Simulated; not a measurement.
## Alloy series in CdI2

The parent structure is CdI2 in the CdI2 type structure (space group P-3m1, No. 164; a = 4.242 Å, c = 6.825 Å; layered, stacked along the Cartesian z axis).

The other end (x = 1) is GeI$_{2}$ in the CdI2 type structure (space group P-3m1, No. 164; a model cell): 35.09 Å³/atom, gap 1.91 eV.

Ge replaces a fraction x of Cd; each row is one arrangement (x, atoms in the cell, starting space group or random), fully relaxed.

Method: PBE-D3(BJ), without spin-orbit coupling.

Notes on the quantities. bowing parameter b of this ordering: Eg = [1−x] Eg[0] + x Eg[1] − b x [1−x]; gap character: in this cell's own zone, which can be folded.

| change | bowing parameter b of this ordering | mixing energy | gap character |
|---|---|---|---|
| x(Ge) = 0.25, 12 atoms, P2/m (arrangement A) | 1.5 eV | +2 meV/atom | indirect, C₂–Y₂ (67 % along) → Z–C₂ (67 % along) |
| x(Ge) = 0.25, 12 atoms, C2/m | 1.0 eV | +4 meV/atom | indirect, D → A |
| x(Ge) = 0.25, 12 atoms, P2/m (arrangement B) | 1.6 eV | +2 meV/atom | indirect, D–B (67 % along) → Z |
| x(Ge) = 0.333, 9 atoms, R-3 | -0.2 eV | +5 meV/atom | indirect, F–Γ (50 % along) → Γ–S₀ (80 % along) |
| x(Ge) = 0.5, 12 atoms, P-3m1 | 0.9 eV | 0 meV/atom | indirect, k = (0, 0.111, 0) in the run's primitive reciprocal basis → M |
| x(Ge) = 0.667, 9 atoms, C2/m | 0.7 eV | +3 meV/atom | indirect, Y₂ → Γ |
| x(Ge) = 0.75, 12 atoms, P-3m1 | 0.7 eV | 0 meV/atom | indirect, Γ–M (29 % along) → L |

Each cell is one ordered arrangement of few atoms, which overstates ordering effects compared with a random alloy. With I present, leaving out spin-orbit coupling can change the band edges. No phonon test of stability was made. Labels are those of the standard path for the cell's own space group.
